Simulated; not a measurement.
```yaml
crystal:
  lattice:
    - [1.57327, -6.67362, -4.45579]
    - [-1.57005, 6.66986, -4.44825]
    - [7.87065, 2.22367, 4.45001]
  atoms:
    - { symbol: Mo, position: [0.56765, 0.34636, 0.15595] }
    - { symbol: Mo, position: [0.31159, 0.46590, 0.03034] }
    - { symbol: Mo, position: [0.81430, 0.96777, 0.02971] }
    - { symbol: Ru, position: [0.32270, 0.99252, 0.53145] }
    - { symbol: Mo, position: [0.56302, 0.59523, 0.40597] }
    - { symbol: Mo, position: [0.05480, 0.09263, 0.40482] }
    - { symbol: Mo, position: [0.31125, 0.71446, 0.28038] }
    - { symbol: Mo, position: [0.81144, 0.21896, 0.27934] }
    - { symbol: Mo, position: [0.06392, 0.84189, 0.16156] }
    - { symbol: Mo, position: [0.55671, 0.09319, 0.90291] }
    - { symbol: Mo, position: [0.30952, 0.21259, 0.78270] }
    - { symbol: Mo, position: [0.55982, 0.83630, 0.65646] }
    - { symbol: Mo, position: [0.06743, 0.34638, 0.65581] }
    - { symbol: Mo, position: [0.80246, 0.46446, 0.52986] }
    - { symbol: Mo, position: [0.06550, 0.60029, 0.90949] }
    - { symbol: Mo, position: [0.81903, 0.71998, 0.78047] }
    - { symbol: Mo, position: [0.43411, 0.15266, 0.33356] }
    - { symbol: Mo, position: [0.18985, 0.28194, 0.22391] }
    - { symbol: Mo, position: [0.68869, 0.78130, 0.22030] }
    - { symbol: Ru, position: [0.18185, 0.76755, 0.71251] }
    - { symbol: Ru, position: [0.43308, 0.39492, 0.59048] }
    - { symbol: Mo, position: [0.94208, 0.91079, 0.59747] }
    - { symbol: Mo, position: [0.18766, 0.53793, 0.47030] }
    - { symbol: Mo, position: [0.68131, 0.03180, 0.46817] }
    - { symbol: Mo, position: [0.93882, 0.65747, 0.34830] }
    - { symbol: Mo, position: [0.43616, 0.90255, 0.08737] }
    - { symbol: Ru, position: [0.18639, 0.03990, 0.97614] }
    - { symbol: Mo, position: [0.44333, 0.65605, 0.84762] }
    - { symbol: Mo, position: [0.93439, 0.15829, 0.84279] }
    - { symbol: Mo, position: [0.69384, 0.28325, 0.72133] }
    - { symbol: Mo, position: [0.93986, 0.40545, 0.09550] }
    - { symbol: Mo, position: [0.68746, 0.52924, 0.96703] }
```

Level of theory: PBE (plane waves to 420 eV, PAW). Spin–orbit coupling is left out; the runs are not spin-polarised. Its k-point mesh 5×5×5, Fermi–Dirac width 0.05 eV.

Problem. Give the composition and order of this alloy cell, and its volume and bond lengths.

Solution. A 32-atom cell of (Ru,Mo) started in the hexagonal close-packed structure, site fractions Ru 0.125, Mo 0.875, short-range order on that starting lattice 0.00 among the nearest mixed sites of the first mixed sublattice (0 is random, a negative value favours unlike neighbours), space group P1 at the end.
| Item | Result |
|---|---|
| volume per atom | 15.59 Å³ |
| Mo–Mo bonds (within 1.22 times the sum of covalent radii) | 2.908 Å on average, from 2.655 to 3.256 (171) |
| Mo–Ru bonds (within 1.22 times the sum of covalent radii) | 2.905 Å on average, from 2.611 to 3.267 (50) |
| Ru–Ru bonds (within 1.22 times the sum of covalent radii) | 2.895 Å on average, from 2.893 to 2.898 (3) |
| check of the structure type | not passed: the relaxed cell has left hexagonal close packing for a distorted body-centred cubic one, and over a tenth of the atoms count other neighbours than the ideal type within 1.2 times their shortest bond (scaled by covalent radii), so no mixing enthalpy is given |
